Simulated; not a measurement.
Amorphous Hf$_{18}$O$_{36}$C, 55 atoms at 8.91 g/cm³, one PBE-relaxed geometry, zone centre. Methods: PBE, scalar-relativistic without spin-orbit coupling; r2SCAN, scalar-relativistic without spin-orbit coupling; HSE06, scalar-relativistic without spin-orbit coupling. Plane waves to 420 eV (r2SCAN 500 eV); exact exchange is cut at the cell's faces. All rungs ran without spin polarisation.

The cell was made by melting and quenching with the CHGNet potential and then relaxed with DFT. O atoms were pushed apart under 1.9 Å during the dynamics, to hinder bonds among them. The hot cell started wider than the set density and was brought back towards it in steps. It is the lowest in DFT energy of 2 quenches. It is a model cell: composition and starting density were chosen by hand, and all elements were melted together. No dispersion term was used. Its density started from a set value of 8.91 and ended at 8.91 g/cm³. The quench (nominally 380 K/ps over its main leg) was far faster than any real one, so the model tends to hold more defects than a real film. One small periodic cell is one sample of the glass; other quenches scatter about these values. The volume was held where the preparation left it, at a PBE pressure of -1.1 GPa (tension). Stress components on the final sampling reach 3.1 GPa. On a 2×2×2 Γ-centred mesh force components of up to 0.15 eV/Å stay, since the relaxation ran on the zone centre alone.

The relaxation ran on the zone centre alone. The highest filled state is a single level well above all other filled ones, so the gaps here are counted from a defect-like level and not from the oxide's valence band. At PBE the gap is 1.49 eV on a 2×2×2 Γ-centred mesh, and the spacing at the zone centre alone 1.59 eV.

Question: What zone-centre spacing does r2SCAN give, roughly?

Answer: 1.80 eV (+0.20 eV against PBE).

Question: What zone-centre spacing does HSE06 give, roughly?

Answer: 2.48 eV (+0.88 eV against PBE).

The highest filled and the lowest empty state spread over these numbers of atoms (participation numbers): PBE: 7.8 and 15.2; r2SCAN: 7.5 and 15.1; HSE06: 7.0 and 16.1.
